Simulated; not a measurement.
Functionals compared on the (111)A surface of zinc-blende InP, In-terminated, 2x2 with 3 H on 4 top atoms (bottom of the slab: 3 H on 4 bottom sites), in the program (plane waves, PAW). The structure was relaxed with PBE; the other rows are single points on it. Cutoff 420 eV (500 eV for r2SCAN).

Model: 38-atom slab, 14.4 Å thick at the start with caps and adatoms, 3x3x1 mesh, Fermi-Dirac 0.025 eV, dipole correction, 8 atoms held, the rest relaxed; start symmetry kept, larger cells not searched; no spin, no spin-orbit, no U. These notes are the PBE run's.

| functional | gap of the slab on its k-mesh (eV) | highest filled level below the top vacuum level (eV) | rough cost of the single point |
|---|---|---|---|
| PBE | 1.02 | 5.57 | – |
| r2SCAN | [?] | [?] | roughly 4 core-minutes |

Q: Complete the blanks.

A: 
- r2SCAN, gap of the slab on its k-mesh (eV): 1.39
- r2SCAN, highest filled level below the top vacuum level (eV): 5.79

The program is an electronic-structure code.
